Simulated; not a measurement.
## How the smallest direct gap on the k points sampled of spinel MgAl2O4 moves with the method

No measured value is used here.

```json
[
 {"level (code)": "LDA", "value (eV)": "5.34"},
 {"level (code)": "PBE", "value (eV)": "5.45"},
 {"level (code)": "r²SCAN", "value (eV)": "6.24"},
 {"level (code)": "r²SCAN0", "value (eV)": "8.48"},
 {"level (code)": "G0W0@PBEsol", "value (eV)": "8.29"}
]
```

Computed values are for a static lattice.  Values are at the measured cell. Cutoffs and k meshes differ between the levels. The program's density-functional and Hartree–Fock values are scalar-relativistic unless marked +SOC, with PAW data made under PBE.

The program is a code for electronic structure.
